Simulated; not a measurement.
CdSiP2, response to strain

Take CdSiP2 in the chalcopyrite structure (space group I-42d, No. 122; a = 5.644 Å, c = 10.500 Å) as the base. Axes: x, y, z lie along a, b, c of the conventional cell.

Strains are applied to the cell and any free atomic positions relax; under biaxial strain the out-of-plane vector relaxes too; under stress the whole cell relaxes.

The values are results of Kohn–Sham DFT with the PBEsol functional, run with PAW and 420 eV plane waves, scalar-relativistic without spin-orbit coupling, not measurements.

Notes on the quantities. energy relative to the base: free energy F.

| variant | electron mass | band gap | energy relative to the base | volume per atom | hole mass |
|---|---|---|---|---|---|
| base | 0.72 mₑ along c, 0.27 mₑ across (at Γ) | 1.24 eV | 0 meV/atom | 20.91 Å³ | 0.14 mₑ along c, 0.42 mₑ across (at Γ) |
| biaxial strain +2.22 %, plane normal [001], relaxed out of plane | 0.74 mₑ out of plane, 0.29 mₑ in plane (at Γ) | 1.04 eV | ___ | ___ | 0.14 mₑ out of plane, 0.42 mₑ in plane (at Γ) |
| uniaxial strain ε_zz = +0.90 % | 0.72 mₑ along z, 0.27 mₑ across (at Γ) | 1.31 eV | +0.6 meV/atom | 21.09 Å³ | ___ |
| uniaxial stress, 3 GPa compression along z | 0.84 mₑ along z, 0.29 mₑ across (at Γ) | 0.81 eV | +13 meV/atom | 20.56 Å³ | ___ |

**Question.** Some entries are withheld; estimate them.

**Answer.** 
- biaxial strain +2.22 %, plane normal [001], relaxed out of plane, energy relative to the base: +6.2 meV/atom
- biaxial strain +2.22 %, plane normal [001], relaxed out of plane, volume per atom: 21.23 Å³
- uniaxial strain ε_zz = +0.90 %, hole mass: 0.14 mₑ along z, 0.43 mₑ across (at Γ)
- uniaxial stress, 3 GPa compression along z, hole mass: 0.15 mₑ along z, 0.41 mₑ across (at Γ)

Masses are band curvatures over ±0.01 Å⁻¹ around the edge. Beyond what the load breaks, stability against distortions was not tested.
